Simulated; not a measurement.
**Amorphous tellurium (Te₈₄)**

A CHGNet melt-quench gave the starting glass, which DFT then relaxed. The hot cell started wider than the set density and was brought back towards it in steps. It is the lowest in DFT energy of 4 quenches. It is a model cell: composition and starting density were chosen by hand, and all elements were melted together. No dispersion term was used. It was annealed in between by ab initio MD, 121 steps of 3.0 fs from 495 K.

These are PBE, scalar-relativistic without spin-orbit coupling, PAW (unnamed code default set, large-core Te) (plane waves to 420 eV) values and carry that method's errors. Geometry, pressure, stress and energy are those of the PBE run. Its sampling: a 2×2×2 Γ-centred mesh; Fermi-Dirac width 0.05 eV; no spin polarisation. The levels at the Fermi energy are partly filled. A closed spacing in one fast-quenched cell at PBE doesn't show the material to be a metal.

The number of atoms in the cell is 84 and the density (held, not predicted) is 5.70 g/cm³. The volume per atom comes out as 37.19 Å^3, the pressure on a 2×2×2 Γ-centred mesh comes out as 0.35 GPa and the largest force and stress component on that mesh (the relaxation ran on the zone centre alone) is 0.21 eV/Å and 0.4 GPa. The energy relative to trigonal Te (lowest mix at this level among the phases computed, not always the ambient ones) is 0.148 eV/atom and the gap on a 2×2×2 Γ-centred mesh (PBE) comes out as within the smearing (under twice its width).

Cut-offs for bonds: Te-Te 3.31 Å.

```
Item                                                               Result
-----------------------  ------------------------------------------------
Mean coordination of Te  2.98 (25 with 2, 39 with 3, 17 with 4, 3 with 5)
Mean Te-Te bond                     3.002 Å (spread 0.150 Å, 125 counted)
Bond angle at Te                                mean 106.6°, spread 29.1°
```

Its density started from a set value of 5.70 g/cm³. The quench (nominally 33 K/ps over its main leg) was far faster than any real one, so the model tends to hold more defects than a real film. One small periodic cell is one sample of the glass; other quenches scatter about these values. The volume was held where the preparation left it, at a PBE pressure of 0.3 GPa. On a 2×2×2 Γ-centred mesh force components of up to 0.21 eV/Å stay, since the relaxation ran on the zone centre alone.
